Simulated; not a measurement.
Start of a relaxation of (CaSe)7/(PbSe)7 rock salt (110) superlattice on CaSe:

```yaml
crystal:
  lattice:
    - [4.21250, 0.00000, 0.00000]
    - [0.00000, 5.95722, 0.00000]
    - [0.00000, 0.00000, 30.53886]
  atoms:
    - { symbol: Ca, position: [0.00000, 0.00000, 0.00000] }
    - { symbol: Se, position: [0.00000, 0.50000, 0.00000] }
    - { symbol: Ca, position: [0.50000, 0.50000, 0.06897] }
    - { symbol: Se, position: [0.50000, 0.00000, 0.06897] }
    - { symbol: Ca, position: [0.00000, 0.00000, 0.13794] }
    - { symbol: Se, position: [0.00000, 0.50000, 0.13794] }
    - { symbol: Ca, position: [0.50000, 0.50000, 0.20691] }
    - { symbol: Se, position: [0.50000, 0.00000, 0.20691] }
    - { symbol: Ca, position: [0.00000, 0.00000, 0.27588] }
    - { symbol: Se, position: [0.00000, 0.50000, 0.27588] }
    - { symbol: Ca, position: [0.50000, 0.50000, 0.34485] }
    - { symbol: Se, position: [0.50000, 0.00000, 0.34485] }
    - { symbol: Ca, position: [0.00000, 0.00000, 0.41382] }
    - { symbol: Se, position: [0.00000, 0.50000, 0.41382] }
    - { symbol: Pb, position: [0.50000, 0.50000, 0.48525] }
    - { symbol: Se, position: [0.50000, 0.00000, 0.48525] }
    - { symbol: Pb, position: [0.00000, 0.00000, 0.55913] }
    - { symbol: Se, position: [0.00000, 0.50000, 0.55913] }
    - { symbol: Pb, position: [0.50000, 0.50000, 0.63302] }
    - { symbol: Se, position: [0.50000, 0.00000, 0.63302] }
    - { symbol: Pb, position: [0.00000, 0.00000, 0.70691] }
    - { symbol: Se, position: [0.00000, 0.50000, 0.70691] }
    - { symbol: Pb, position: [0.50000, 0.50000, 0.78080] }
    - { symbol: Se, position: [0.50000, 0.00000, 0.78080] }
    - { symbol: Pb, position: [0.00000, 0.00000, 0.85468] }
    - { symbol: Se, position: [0.00000, 0.50000, 0.85468] }
    - { symbol: Pb, position: [0.50000, 0.50000, 0.92857] }
    - { symbol: Se, position: [0.50000, 0.00000, 0.92857] }
```

The numbers are results of PBE (plane waves to 420 eV, PAW), not measurements. No spin–orbit coupling. Its k-point mesh 7×5×1, Fermi–Dirac width 0.01 eV.

Held fixed: cell quantities a, b, angles; free forces relaxed under 0.02 eV/Å.

Task: What does it relax into, and how much energy is released?

Result: The energy falls by 0.053 eV, and the end has space group Pmmm, which the start had and the run cannot lower.

```yaml
crystal:
  lattice:
    - [4.21250, 0.00000, 0.00000]
    - [0.00000, 5.95722, 0.00000]
    - [0.00000, 0.00000, 30.70940]
  atoms:
    - { symbol: Ca, position: [0.00000, 0.00000, 0.00048] }
    - { symbol: Se, position: [0.00000, 0.50000, 0.00194] }
    - { symbol: Ca, position: [0.50000, 0.50000, 0.07003] }
    - { symbol: Se, position: [0.50000, 0.00000, 0.06937] }
    - { symbol: Ca, position: [0.00000, 0.00000, 0.13816] }
    - { symbol: Se, position: [0.00000, 0.50000, 0.13845] }
    - { symbol: Ca, position: [0.50000, 0.50000, 0.20691] }
    - { symbol: Se, position: [0.50000, 0.00000, 0.20691] }
    - { symbol: Ca, position: [0.00000, 0.00000, 0.27565] }
    - { symbol: Se, position: [0.00000, 0.50000, 0.27537] }
    - { symbol: Ca, position: [0.50000, 0.50000, 0.34379] }
    - { symbol: Se, position: [0.50000, 0.00000, 0.34444] }
    - { symbol: Ca, position: [0.00000, 0.00000, 0.41334] }
    - { symbol: Se, position: [0.00000, 0.50000, 0.41187] }
    - { symbol: Pb, position: [0.50000, 0.50000, 0.48537] }
    - { symbol: Se, position: [0.50000, 0.00000, 0.48248] }
    - { symbol: Pb, position: [0.00000, 0.00000, 0.55851] }
    - { symbol: Se, position: [0.00000, 0.50000, 0.55961] }
    - { symbol: Pb, position: [0.50000, 0.50000, 0.63309] }
    - { symbol: Se, position: [0.50000, 0.00000, 0.63249] }
    - { symbol: Pb, position: [0.00000, 0.00000, 0.70691] }
    - { symbol: Se, position: [0.00000, 0.50000, 0.70691] }
    - { symbol: Pb, position: [0.50000, 0.50000, 0.78073] }
    - { symbol: Se, position: [0.50000, 0.00000, 0.78133] }
    - { symbol: Pb, position: [0.00000, 0.00000, 0.85531] }
    - { symbol: Se, position: [0.00000, 0.50000, 0.85421] }
    - { symbol: Pb, position: [0.50000, 0.50000, 0.92845] }
    - { symbol: Se, position: [0.50000, 0.00000, 0.93134] }
```
